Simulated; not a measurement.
A computed series for SnO: response to strain

Start from SnO in the litharge type structure (space group P4/nmm, No. 129; a = 3.836 Å, c = 4.757 Å; layered, stacked along the Cartesian z axis). Axes: x, y, z lie along a, b, c of the conventional cell.

Strains are applied to the cell and any free atomic positions relax; under biaxial strain the out-of-plane vector relaxes too; under stress the whole cell relaxes.

Method: PBE-D3(BJ), PAW, 420 eV (without spin-orbit coupling), earlier PAW set.

Only one of these has a band gap. Which?
A. biaxial strain −0.38 %, plane normal [001], relaxed out of plane
B. uniaxial strain ε_yy = +4.26 %
C. biaxial strain −0.73 %, plane normal [001], relaxed out of plane
D. uniaxial stress, 3 GPa compression along x

B, uniaxial strain ε_yy = +4.26 %. Computed: biaxial strain −0.73 %, plane normal [001], relaxed out of plane: zero; uniaxial strain ε_yy = +4.26 %: 0.36 eV; biaxial strain −0.38 %, plane normal [001], relaxed out of plane: zero; uniaxial stress, 3 GPa compression along x: zero

Beyond what the load breaks, stability against distortions was not tested. The final runs are not spin-polarised. A zero or small gap of SnO can be the functional's error rather than a property of the material.
